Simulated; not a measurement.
**Response to strain in CaSe**

Start from CaSe in the rock salt structure (space group Fm-3m, No. 225; a = 5.8685 Å). Axes: x, y, z lie along the cube axes.

Strains are applied to the cell and any free atomic positions relax.

Method: DFT with PBEsol, PAW potentials and a 420 eV plane-wave cutoff, no SOC.

Notes on the quantities. energy relative to the base: free energy F.

```csv
uniaxial strain ε_zz (%),energy relative to the base (meV/atom)
0,0.0
0.5,0.2
1,?
1.5,2.0
2,3.4
2.5,5.3
3,7.4
```

Task: Fit ΔE = Aε² + Bε³ (ε in %) to the rows shown and predict the withheld row.

Result: Least squares on the printed values gives A = 0.935 and B = -0.037 meV/atom (largest residual 0.0 meV/atom); this predicts 0.9 meV/atom, and the run gives 0.9 meV/atom, in agreement.

Stability against distortions was not tested.
